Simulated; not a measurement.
The reference is PbS (space group P6_3/mmc, No. 194; a = 4.9507 Å, c = 5.9159 Å).

All numbers come from PBEsol (PAW; 420 eV plane waves; scalar-relativistic without spin-orbit coupling).

One change was made to it. Results:

The shortest interatomic distance shrinks by 0.108 bohr to 5.293 bohr; the band gap shrinks by 0.11 eV, from 1.29 eV to 1.18 eV.

### Question
Which change produced these results?
(A) 50 GPa
(B) 3 GPa
(C) 30 GPa

### Answer
B, 3 GPa. For comparison, the band gap in the other runs: 30 GPa gives zero; 50 GPa gives zero.

With Pb present, leaving out spin-orbit coupling can shift gaps and masses markedly. The runs under pressure started in P6_3/mmc, with no symmetry-breaking start, so stability against distortion there is untested. The base started in P6_3mc and relaxed to P6_3/mmc at this level. This is a hypothetical structure, reached from a wurtzite prototype; at ambient pressure PbS has the rock-salt structure. Whether a small gap is open or closed can change with the level of theory.
